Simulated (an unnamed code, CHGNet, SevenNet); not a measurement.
**HgI2 (P4₂/nmc, No. 137; start mp-568742): equilibrium volume per atom by level of theory**

No measured value is used here.

### Question
Put these levels in order of the equilibrium volume per atom that they give for HgI2 (P4₂/nmc, No. 137; start mp-568742), smallest first: CHGNet-r²SCAN (CHGNet), SevenNet-0 (SevenNet), SevenNet-l3i5 (SevenNet), r²SCAN+rVV10 (unnamed code).

### Answer
r²SCAN+rVV10 (40.28 Å³/atom), CHGNet-r²SCAN (42.89 Å³/atom), SevenNet-0 (47.64 Å³/atom), SevenNet-l3i5 (56.75 Å³/atom)

Density-functional levels without +SOC have no spin–orbit coupling. SevenNet-0, CHGNet-r²SCAN, r²SCAN+rVV10, SevenNet-l3i5: the relaxation could not lower the start's symmetry, so the cell can be a saddle point above a distorted one. SevenNet-l3i5: the cell moved over 20 % in volume from its start. The unnamed code's density-functional and Hartree–Fock values are scalar-relativistic unless marked +SOC, with PAW data made under PBE.

Machine-learned potentials (CHGNet-r²SCAN, SevenNet-0, SevenNet-l3i5) are trained on DFT data, which may include these solids.

A start named mp-… is a Materials Project structure, which can be a computed phase never made.
